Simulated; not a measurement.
## Ti on the 1x1 (100) surface of monoclinic ZrO2 (cut with top plane 2 O), one in a 1x1 cell, started at the site 'hollow O-O-O over O at depth 6.9 Å'

Host crystal: monoclinic ZrO2, with a band gap (PBE, scalar-relativistic without spin-orbit coupling).

All values below come from PBE (plane waves to 420 eV, PAW).

Set-up: 25 atoms, 9.4 Å thick at the start under the adsorbate (thin: gaps and levels are the slab's own); mesh 4x4x1; 0.01 eV smearing; dipole correction on; 12 atoms held, the rest relaxed; no symmetry held; spin-polarised, ending with about 2.0 μB a cell, a value that depends on the mesh; orders that need a larger cell were not tried, no spin-orbit, no U, no dispersion correction. The slab shows no gap over 0.04 eV on its mesh. At the end it is bonded to 2 O + 4 Zr. In PBE it is, or lies within 0.03 eV of, the lowest of the starts that converged.

- adsorption energy against an atom of hcp Ti: 1.84 eV
- change of the step from the bottom to the top vacuum level, against the clean slab: -0.94 eV
- energy released by relaxation: 2.69 eV
- height of the binding atom over the mean of the host atoms within 0.3 Å of the top one: 0.749 Å
- nearest host atoms of the binding atom: O at 1.90 Å, O at 1.92 Å, Zr at 3.11 Å
- largest move of a host atom: 0.50 Å
- caution: the clean host was not checked against rearrangement in a larger or rattled cell
- note: in the relaxation the adsorbate left its starting site by 1.6 Å
- cost: around 80 core-minutes (rough)

A negative adsorption energy means that the adsorbate is more stable on the surface than in its reference.
